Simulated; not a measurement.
Take a 12-atom supercell of Ca in the fcc (Cu type) structure (space group Fm-3m, No. 225; a = 5.526 Å) at its relaxed geometry as the base.

(Cell as relaxed with PBE.)

Levels (PAW, earlier PAW set): PBE (420 eV, spin-orbit coupling left out); r2SCAN (500 eV, no SOC).

Each level relaxes its own structure.

Now apply this change: one Li atom is added in an open site, starting 2.76 Å from the nearest host atom, atoms relaxed at fixed cell, starting from a slightly rattled geometry.

| quantity | PBE | r2SCAN |
|---|---|---|
| final site of the added atom | 6 Ca at 2.93 Å (octahedral) | 6 Ca at 2.95 Å (octahedral) |
| largest displacement of a host atom from its site in the perfect cell | 0.18 Å | 0.18 Å |
| pressure | 1.2 GPa | 1.2 GPa |

The added atom started in the octahedral site and stays there at both levels, which doesn't rank this site against others. The Li–Ca distances are slightly longer in r2SCAN; the two also agree on the largest displacement of a host atom from its site in the perfect cell and pressure. Neither level is exact; r2SCAN is the comparison here, not a measurement.

The cell is small, so the values are those of an ordered compound at a high defect concentration; dilute-limit values will differ.
